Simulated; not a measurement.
# ZrO2, response to strain

The reference is ZrO$_{2}$ (space group Pca2_1, No. 29; a = 5.3238 Å, b = 5.0981 Å, c = 5.1281 Å). Axes: x, y, z lie along a, b, c of the conventional cell.

Strains are applied to the cell and any free atomic positions relax; under biaxial strain the out-of-plane vector relaxes too.

The values are results of PBE (PAW; 420 eV plane waves; spin-orbit coupling left out), not measurements.

Notes on the quantities. pressure: mean of the normal stresses, compression positive; energy relative to the base: free energy F; gap character: band edges sought on a 5 × 5 × 5 k-mesh and along the standard path, so the true band minimum may lie between the sampled points.

```tsv
variant	pressure	volume per atom	energy relative to the base	gap character	smallest direct gap
base	0.00 GPa	11.60 Å³	0 meV/atom	indirect, Γ → Y	3.99 eV
biaxial strain +0.76 %, plane normal [001], relaxed out of plane	-1.83 GPa	?	+1.6 meV/atom	indirect, Γ → k = (0.200, 0.400, 0.400) along the reference cell's reciprocal axes	4.02 eV
isotropic strain −2.92 %	19.89 GPa	10.61 Å³	+57 meV/atom	direct at Y	–
isotropic strain −0.45 %	2.59 GPa	11.44 Å³	+1.3 meV/atom	indirect, Γ → Y	3.99 eV
isotropic strain +0.30 %	-1.59 GPa	11.70 Å³	?	indirect, Γ → k = (0.200, 0.400, 0.400) in the run's primitive reciprocal basis	4.00 eV
isotropic strain +0.45 %	-2.35 GPa	11.76 Å³	+1.2 meV/atom	indirect, Γ → k = (0.200, 0.400, 0.400) in the run's primitive reciprocal basis	4.00 eV
tensor shear ε_xz = +1.39 %	0.28 GPa	11.60 Å³	+1.9 meV/atom	indirect, Γ → k = (0.200, 0.400, -0.400) in the run's primitive reciprocal basis	3.98 eV
```

Complete the table.


- biaxial strain +0.76 %, plane normal [001], relaxed out of plane, volume per atom: 11.73 Å³
- isotropic strain +0.30 %, energy relative to the base: +0.5 meV/atom

Whether these cells are dynamically stable was not tested. This is not the structure that ZrO2 has at room temperature and ambient pressure. Labels are those of the standard path for the cell's own space group.
